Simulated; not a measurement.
Input:

```
AuZn
1.0
    3.12799     0.00000     0.00000
    0.00000     3.12799     0.00000
    0.00000     0.00000     3.12799
Zn Au
1 1
Direct
  0.50000   0.50000   0.50000
  0.00000   0.00000   0.00000
```

These are PBEsol, DFPT electron-phonon coupling, linearised Boltzmann equation (plane waves, PAW, scalar-relativistic) values and carry that method's errors. How the cell was made: relaxed with this functional, without spin-orbit coupling.

Estimate the phonon-limited resistivity at 300 K, by direction if it differs.

8.2 μΩ·cm.

And the electrons' mean free path at that temperature?

11.2 nm, weighted by the current that each state carries. Wires not much wider than this gain resistivity from their walls.

A metal at this level (no band gap). Only scattering by harmonic phonons is included (no impurities, grain boundaries, electron-electron scattering or thermal expansion). Spin-orbit coupling is left out, which matters with elements this heavy. Phonons are Fourier-interpolated between the q points, because a fuller treatment of their response to the electrons gave modes of imaginary frequency. The lattice is thus soft or close to unstable at this level, and the resistivity, which rests on harmonic phonons, is less certain than in a stiff metal. Halving the electron mesh (28x28x28) moves the resistivity by up to 9 % at 300 K, the mean free path by up to 8 %. Smearing 0.20 eV; phonons on a 5x5x5 q mesh, which this run doesn't test.

Formula and space group known from diffraction (Crystallography Open Database), not checked to be the room-temperature form: AuZn (Pm-3m).
